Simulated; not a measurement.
Given:

```xyz
4
Lattice="5.0826 0.0000 0.0000 0.0000 4.9810 0.0000 0.0000 0.0000 18.7963" Properties=species:S:1:pos:R:3 pbc="T T T"
Sn     2.5413     0.0000    10.6522
Sn     0.0000     2.4905     8.1441
Se     0.0000     0.0000     9.4366
Se     2.5413     2.4905     9.3598
```

All values below come from PBEsol, rigid bands (plane waves, PAW, scalar-relativistic). Condition of this run: uniaxial strain yy -2 %, other axes clamped. Cell: a hypothetical single layer of SnSe of the litharge type, with vacuum along z; cell and atoms relaxed with PBEsol, then loaded as said.

Question: What conductivity effective mass do dilute electrons have at 300 K?

Answer: 0.90 (x), 1.43 (y) mₑ.

Question: And the band gap?

Answer: 0.95 eV at this level; semilocal functionals usually give gaps that are too small.

Rigid bands, one relaxation time for all states, no polarons. Spin-orbit coupling is left out; it can shift the band edges and change the masses and the gap.
